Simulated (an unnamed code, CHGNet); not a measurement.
For MoGe2 (I4/mmm, No. 139, 3 atoms in the cell; start mp-10201), the machine-learned potential CHGNet 0.3.0 (trained on PBE and PBE+U data) gives:

```
Item                            Value
---------------------  --------------
lattice constant a            3.343 Å
lattice parameter c           8.310 Å
enthalpy of formation  -0.233 eV/atom
```

What does r²SCAN (unnamed code, PAW) give for the same quantities?


- lattice constant a: 3.319 Å (falls by 0.7 %)
- lattice parameter c: 8.193 Å (drops by 1.4 %)
- formation enthalpy: -0.098 eV/atom (moves by +0.135 eV/atom)

Changes are worked out from the printed values.

Unless a cell is named, each level is at its own relaxed cell (CHGNet 0.3.0 15.48, r²SCAN 15.04 Å³/atom).

Caveats: the relaxation could not lower the start's symmetry, so the cell can be a saddle point above a distorted one (CHGNet 0.3.0, r²SCAN). The unnamed code's density-functional and Hartree–Fock values are scalar-relativistic unless marked +SOC, with PAW data made under PBE.

A start named mp-… is a Materials Project structure, which need not be a measured phase.
